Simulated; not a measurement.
**By hand: energy of the reaction between neutral defects in GaN (wurtzite, P6₃mc)**

Consider the energy of the reaction between neutral defects in GaN (wurtzite, P6₃mc). Reaction: cell B → cell A + 1/2 H2 (gas). A negative value means that the right-hand side lies lower.

A: a supercell of 72 sites of GaN (wurtzite, P6₃mc) with Mg on a Ga site (4 N at 2.05 Å); partly filled levels (a metallic host or states in the gap) with PBE; an odd number of electrons; spin state with PBE: no moments.

B: a supercell of 72 sites of GaN (wurtzite, P6₃mc) with Mg on a Ga site (4 N at 2.04–2.17 Å); H off the lattice sites (1 N at 1.03 Å); the closest two of these centres are 3.2 Å apart; spin state with PBE: run without spin.

Method: PAW, neutral cells at 0 K with nuclei at rest, on structures from PBE. The program runs with its default PAW set. Other levels take these structures. The lattices are those relaxed with PBE, so at other levels the solids can be strained, which adds to the spread. Larger cells are relaxed from a start prepared with the learned potential CHGNet, on a coarser mesh till forces fall under 0.03 eV/Å, which some starts already meet. A dispersion term (D3(BJ), or D4 for r2SCAN) was computed beside these levels and is taken off wherever the name lacks it. Space groups of crystals are read within 0.01 Å. Cell B has symmetry Cm within 0.02 Å and got no random move, so less symmetric positions, which may lie lower, weren't tried.

Total energies of the cells in eV, at zero smearing width. They compare only within one column; the weights balance every element.

```json
[
 {"cell": "A: GaN:Mg_Ga", "atoms": "72", "weight": "+1", "PBE": "-148184.85569", "PBE+D3(BJ)": "-148202.63796"},
 {"cell": "B: GaN:H_i + Mg_Ga", "atoms": "73", "weight": "−1", "PBE": "-148201.52789", "PBE+D3(BJ)": "-148219.45701"},
 {"cell": "H2 (gas)", "atoms": "2", "weight": "+1/2", "PBE": "-31.74439", "PBE+D3(BJ)": "-31.74691"}
]
```

PBE: (-148184.85569) − (-148201.52789) + 1/2 × (-31.74439) = 0.800 eV.

PBE+D3(BJ): (-148202.63796) − (-148219.45701) + 1/2 × (-31.74691) = 0.946 eV.

What follows from the PBE value: Per mole of the reaction as written, 0.800 eV × 96.485 = 77.2 kJ.
